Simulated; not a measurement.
## Gap of wurtzite ZnS (P6_3mc) by level, biaxial stress in the basal plane

```
CELL_PARAMETERS angstrom
      3.78211     0.00000     0.00000
     -1.89106     3.27541     0.00000
      0.00000     0.00000     6.20778
ATOMIC_POSITIONS crystal
  Zn 0.33333 0.66667 0.00041
  Zn 0.66667 0.33333 0.50041
  S  0.33333 0.66667 0.37459
  S  0.66667 0.33333 0.87459
```

One set of cells (cell and atoms relaxed with PBEsol, then loaded; compression positive), bands by the program at 3 levels. SOC is spin-orbit coupling.

```tsv
Level	gap at 1.00 GPa (eV)	gap unloaded (eV)	gap at 2.00 GPa (eV)
PBEsol+SOC	2.141	2.136	2.139
PBE+SOC	2.281	2.275	2.280
r2SCAN+SOC	2.853	2.848	2.852
```

Task: Which carries over between levels, the gap or its change?

Result: The change, in that it is close to zero at every level. The unloaded gaps spread over 0.712 eV, while loading moves each gap by at most 0.006 eV, which is below the resolution. The levels thus agree that the gap hardly moves up to 2 GPa, but the sign and size of the shift, and any difference in it between levels or loads, aren't resolved.

 Gaps are resolved to about 0.01 eV; the mean electron masses of the levels agree within half at each load. Every relaxation keeps the wurtzite phase, so a transition, a distortion that breaks the symmetry or fracture can't show.

ZnS (P6_3mc) is not the form stable at room temperature and pressure; it is a metastable, high-pressure, high- or low-temperature or hypothetical form.
